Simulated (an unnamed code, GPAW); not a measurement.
A GPAW input for a self-consistent single point of SnS2 (P1, 3 atoms in the cell) (DFT PBE, plane waves, GPAW PAW datasets PBE (gpaw-data 1.0.1)):

```python
from ase import Atoms
from ase.units import GPa
from gpaw import GPAW

atoms = Atoms(['Sn', 'S', 'S'],
              cell=[[3.686068, 0.000000, 0.000000],
                    [-1.843034, 3.192229, 0.000000],
                    [0.000000, 0.000000, 6.248762]],
              positions=[[0.000971, 0.003049, -0.038380],
                         [-0.011576, 2.147460, 1.436103],
                         [1.853639, 1.041720, 4.851039]],
              pbc=True)

calc = GPAW(mode={'name': 'pw', 'ecut': 550},
            xc='PBE',
            kpts={'size': (7, 7, 4), 'gamma': True},
            occupations={'name': 'fermi-dirac', 'width': 0.05},
            nbands=-4,
            convergence={'density': 1e-05, 'bands': -2},
            symmetry={'symmorphic': False, 'tolerance': 0.0005},
            maxiter=100,
            txt='-')

atoms.calc = calc

energy = atoms.get_potential_energy()
print('Energy (eV):', round(energy, 6))
forces = atoms.get_forces()
print('Forces (eV/Ang):')
print(forces.round(5))
stress = atoms.get_stress()
print('Stress (GPa, Voigt):', (stress / GPa).round(4))
```

Q: Translate this input to the unnamed code.

A: This is the input that was run; spellings and numerical settings could be chosen otherwise.

Unnamed-code input:
```yaml
# SnS2
crystal:
  lattice:
    - [3.686068, 0.000000, 0.000000]
    - [-1.843034, 3.192229, 0.000000]
    - [0.000000, 0.000000, 6.248762]
  atoms:
    - { symbol: Sn, position: [0.000741, 0.000955, -0.006142] }
    - { symbol: S, position: [0.333217, 0.672715, 0.229822] }
    - { symbol: S, position: [0.666042, 0.326330, 0.776320] }
kpoints:
  mp_grid: { grid: [7, 7, 4] }
hamiltonian:
  xc: pbe
  pseudopotentials: { paw: { folder: ./paw }, kind: paw }
scf:
  occupations: { method: fermi_dirac, width: 0.05 }
output:
  forces: true
  eigenvalues: true
  stress: true
```

Basis settings and potentials, where a program has them, do not carry over. This input uses DFT, PBE, plane waves, PAW files.

The starting cell comes from a database of computed structures (which also holds hypothetical and non-ambient phases and stackings), without a prior relaxation at this level. Its lattice was rescaled by a random factor within 2.5 % of one. For this run, on top of that: atoms moved at random.
